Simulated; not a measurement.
# Step by step: formation energy of the neutral Si_i in Si (diamond, Fd-3m)

This concerns the formation energy of the neutral Si_i in Si (diamond, Fd-3m). Reaction: 65 Si (diamond) → cell A.

A: a supercell of 64 sites of Si (diamond, Fd-3m) with Si off the lattice sites (6 Si at 2.41–2.43 Å); spin state with PBE: run without spin.

The program with PAW potentials; structures come from PBE relaxations, nuclei static, no net charge. The program runs with its PAW set soft_1. Other levels take these structures. The lattices are those relaxed with PBE, so at other levels the solids can be strained, which adds to the spread. Larger cells are relaxed from a start prepared with the learned potential CHGNet till forces fall under 0.03 eV/Å, which some starts already meet. A dispersion term (D3(BJ), or D4 for r2SCAN) was computed beside these levels and is taken off wherever the name lacks it. Space groups of crystals are read within 0.01 Å. Mesh and cell size may move defect energies by 0.1 eV or more. Cell A has symmetry R3m within 0.02 Å and got no random move, so less symmetric positions, which may lie lower, weren't tried.

Total energies of the cells in eV, at zero smearing width. They compare only within one column; the weights balance every element.

```tsv
cell	atoms	weight	r2SCAN	PBE+D3(BJ)
A: Si:Si_i	65	+1	-41535.07370	-41344.34644
Si (diamond)	64	−65/64	-40900.03559	-40711.49366
```

r2SCAN: (-41535.07370) − 65/64 × (-40900.03559) = 4.025 eV.

PBE+D3(BJ): (-41344.34644) − 65/64 × (-40711.49366) = 3.264 eV.

What follows from the r2SCAN value: With the reservoirs of the reaction as written, and without entropy terms or charged states, the share of sites that hold the defect in equilibrium is exp(−4.02 eV/k_BT) = 5.5×10^-21 at 1000 K.
